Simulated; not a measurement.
Starting geometry of a relaxation of a model of amorphous Mo₁₆Si₃₂, as a machine-learned potential (CHGNet) left it. It is a model cell: composition and starting density were chosen by hand, and all elements were melted together.

```
MoSi2
1.0
    8.93475     0.00000     0.00000
    0.00000     8.93475     0.00000
    0.00000     0.00000     8.93475
Mo Si
16 32
Direct
  0.05075   0.25458   0.84576
  0.34246   0.05619   0.21945
  0.04105   0.77473   0.80420
  0.82677   0.49357   0.18468
  0.31630   0.36933   0.32701
  0.77751   0.81150   0.52141
  0.35685   0.58343   0.05939
  0.68196   0.99835   0.13375
  0.55349   0.30922   0.04942
  0.37006   0.32256   0.80417
  0.36642   0.76820   0.79360
  0.93855   0.50522   0.62353
  0.43589   0.15978   0.54098
  0.26483   0.87792   0.49908
  0.02251   0.19498   0.19686
  0.80568   0.98896   0.81703
  0.47815   0.43948   0.55799
  0.10488   0.48990   0.18582
  0.16088   0.13815   0.43602
  0.28973   0.65577   0.32686
  0.56663   0.78276   0.98859
  0.55740   0.53332   0.85427
  0.56246   0.94781   0.68384
  0.18410   0.35236   0.59267
  0.53860   0.93417   0.38626
  0.43788   0.05784   0.95561
  0.25134   0.04579   0.74448
  0.18917   0.63070   0.59645
  0.25912   0.28737   0.05958
  0.03483   0.00401   0.98640
  0.70854   0.74248   0.25417
  0.62649   0.21302   0.76735
  0.50162   0.70873   0.55263
  0.81467   0.22645   0.00662
  0.16880   0.52350   0.85731
  0.24404   0.84658   0.03921
  0.85597   0.78225   0.02585
  0.98221   0.67097   0.36816
  0.75987   0.69159   0.77507
  0.00291   0.97859   0.60264
  0.90855   0.50794   0.91322
  0.09611   0.91267   0.26034
  0.54885   0.51579   0.24883
  0.86524   0.22209   0.64399
  0.83476   0.05747   0.37412
  0.58303   0.21229   0.31111
  0.88623   0.32384   0.40290
  0.71398   0.53219   0.46028
```

These are PBE, scalar-relativistic without spin-orbit coupling (plane waves to 420 eV, PAW) values and carry that method's errors. Sampling: one k-point at (1/4, 1/4, 1/4); Fermi-Dirac width 0.1 eV; no spin polarisation. One k-point is coarse where levels lie close to the Fermi energy, as here: forces can move by some tenths of an eV/Å on a denser mesh. The cell may change its volume and shape.

Cut-offs for bonds: Mo-Mo 3.64 Å, Mo-Si 3.26 Å, Si-Si 2.74 Å.

Q: What does the relaxation do?

A: The energy falls by 116 meV/atom in 50 steps, and the largest force component goes from 1.13 to 0.027 eV/Å. The calculation finished and met its thresholds. The volume changes by +0.1 %, to 714.3 Å³ (the energy change holds a step of up to some meV/atom where a fresh plane-wave basis is taken at the new cell). Stress components of up to 0.0 GPa stay. Mean coordination at one set of cut-offs (metal atoms count anions alone where O, N, F or Cl are present): Mo 12.44 to 12.69, Si 7.28 to 7.34.

Q: Which 6 atoms move most, and how (Å, apart from the cell's own change and a common shift)?

A: 
```
atom     dx     dy     dz
----  -----  -----  -----
Si42  -1.32  -0.22  -0.13
Si37   0.75  -0.81   0.43
Mo10   0.11   1.07  -0.43
Si47   0.90   0.39  -0.21
Si38   0.64   0.31   0.63
Si20   0.21   0.82  -0.42
```
